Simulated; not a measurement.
The structure below was relaxed with PBEsol/PAW, no SOC.

Space group P6₃/mmc (No. 194); a = b = 2.6875 Å, c = 4.3343 Å, α = β = 90.00°, γ = 120.00°

| atom | site | symmetry | x | y | z |
|---|---|---|---|---|---|
| Rh | 2c | -6m2 | 0.3333 | 0.6667 | 0.2500 |

Task: Write out a cell with all atoms.

Result: 
```
Rh
1.0
    2.68746     0.00000     0.00000
   -1.34373     2.32741     0.00000
    0.00000     0.00000     4.33426
Rh
2
Direct
  0.33333   0.66667   0.25000
  0.66667   0.33333   0.75000
```
This is the conventional cell.

This hcp cell of rhodium is hypothetical: it was made by putting Rh in place of Fe in hcp iron and relaxed with the symmetry kept. Rhodium itself is fcc at ambient conditions. Run without spin polarisation: Rh.
